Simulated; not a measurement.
# PbF2, pressure series

The reference is PbF2 in the fluorite structure (space group Fm-3m, No. 225).

```xyz
3
Lattice="0.0000 3.0004 3.0004 3.0004 0.0000 3.0004 3.0004 3.0004 0.0000" Properties=species:S:1:pos:R:3 pbc="T T T"
Pb     0.0000     0.0000     0.0000
F      4.5006     4.5006     4.5006
F      1.5002     1.5002     1.5002
```

Cell and atoms are relaxed at each pressure.

Method: DFT with PBE, PAW potentials and a 420 eV plane-wave cutoff, without spin-orbit coupling, earlier PAW set.

```
variant            band gap  width of the top valence band                   gap character
-----------------  --------  -----------------------------  ------------------------------
base                4.43 eV                        1.75 eV                 indirect, W → X
pressure −2 GPa     4.41 eV                        1.58 eV                 indirect, L → X
pressure −1 GPa     4.43 eV                        1.66 eV                 indirect, L → X
pressure 0.9 GPa    4.43 eV                        1.83 eV                 indirect, W → X
pressure 2.1 GPa    4.43 eV                        1.93 eV                 indirect, W → X
pressure 4.5 GPa    4.42 eV                        2.12 eV                 indirect, W → X
pressure 9 GPa            ?                              ?                 indirect, W → X
pressure 15 GPa     4.37 eV                        2.82 eV                 indirect, W → X
pressure 22.5 GPa   4.32 eV                        3.23 eV                 indirect, W → X
pressure 30 GPa     4.26 eV                        3.59 eV  indirect, W → Γ–X (80 % along)
```

Complete the table.


- pressure 9 GPa, band gap: 4.40 eV
- pressure 9 GPa, width of the top valence band: 2.44 eV

Spin-orbit coupling, missing from the scalar runs, can matter with Pb. Load acts through the strain it causes; cell and atoms are relaxed under it. No phonon test of stability was made. No other phases were tried under pressure.
